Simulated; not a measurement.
WSi2: response to strain

The parent structure is WSi2 (space group I4/mmm, No. 139; a = 3.185 Å, c = 7.773 Å; relaxed with 0.1 eV smearing).

Strains are applied to the cell and any free atomic positions relax.

The values are results of LDA, PAW, 420 eV (scalar-relativistic without spin-orbit coupling), not measurements.

Candidates:
(a) isotropic strain +2.00 %
(b) isotropic strain −0.50 %
(c) isotropic strain +3.00 %

Notes on the quantities. energy relative to the base: free energy F.

Q: Order them by energy relative to the base, lowest first.

A: (b) isotropic strain −0.50 % (+2.2 meV/atom), (a) isotropic strain +2.00 % (+33 meV/atom), (c) isotropic strain +3.00 % (+72 meV/atom)

Whether these cells are dynamically stable was not tested. The final runs are not spin-polarised.
